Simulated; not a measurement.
A structure of zinc blende HgS, (110) cell, strained to ZnSe (HgS held in this type, which need not be the stable form; held in plane at the lattice of ZnSe) off equilibrium:

```
CELL_PARAMETERS angstrom
      4.05397     0.00000     0.00000
      0.00000     5.73216     0.00000
      0.00000     0.00000     4.37814
ATOMIC_POSITIONS crystal
  Hg 0.00000 0.00000 0.00000
  S  0.50000 0.25000 0.00000
  Hg 0.50000 0.50000 0.50000
  S  0.00000 0.75000 0.50000
```

All values below come from PBE (plane waves to 420 eV, PAW). Scalar-relativistic, without spin–orbit coupling. Its k-point mesh 8×6×7, Fermi–Dirac width 0.01 eV.

Task: What forces act on the atoms (eV/Å, in the order given), and what is the pressure?

Result: 
```csv
atom,Fx,Fy,Fz
Hg1,0.000,-0.382,0.000
S2,0.000,0.382,0.000
Hg3,0.000,-0.382,0.000
S4,0.000,0.382,0.000
```

Pressure: 3.66 GPa.
